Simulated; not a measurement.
**CdTe, response to strain**

Start from CdTe in the rock salt structure (space group Fm-3m, No. 225; a = 6.127 Å; relaxed with 0.1 eV smearing). Axes: x, y, z lie along the cube axes.

Strains are applied to the cell and any free atomic positions relax; under biaxial strain the out-of-plane vector relaxes too.

Calculations: PBE (PAW; 420 eV plane waves; scalar-relativistic without spin-orbit coupling).

Notes on the quantities. pressure: mean of the normal stresses, compression positive; energy relative to the base: free energy F.

```json
[
 {"variant": "base", "shortest interatomic distance": "3.063 Å", "pressure": "0.0 GPa", "space group": "Fm-3m (No. 225)", "energy relative to the base": "0 meV/atom"},
 {"variant": "biaxial strain +3.35 %, plane normal [001], relaxed out of plane", "shortest interatomic distance": "3.001 Å", "pressure": "-1.6 GPa", "space group": "I4/mmm (No. 139)", "energy relative to the base": "+16 meV/atom"},
 {"variant": "biaxial strain −0.18 %, plane normal [110], relaxed out of plane", "shortest interatomic distance": "3.058 Å", "pressure": "0.1 GPa", "space group": "Immm (No. 71)", "energy relative to the base": "0.0 meV/atom"},
 {"variant": "isotropic strain −2.95 %", "shortest interatomic distance": "2.973 Å", "pressure": "5.2 GPa", "space group": "Fm-3m (No. 225)", "energy relative to the base": "+37 meV/atom"},
 {"variant": "isotropic strain −2.30 %", "shortest interatomic distance": "2.993 Å", "pressure": "3.8 GPa", "space group": "Fm-3m (No. 225)", "energy relative to the base": "+22 meV/atom"},
 {"variant": "uniaxial strain ε_yy = +5.32 %", "shortest interatomic distance": "3.063 Å", "pressure": "-1.9 GPa", "space group": "I4/mmm (No. 139)", "energy relative to the base": "+16 meV/atom"},
 {"variant": "tensor shear ε_xy = +0.38 %", "shortest interatomic distance": "3.063 Å", "pressure": "0.0 GPa", "space group": "Immm (No. 71)", "energy relative to the base": "+0.1 meV/atom"}
]
```

Stability against distortions was not tested. All final runs are without spin polarisation. This is not the structure that CdTe has at room temperature and ambient pressure.
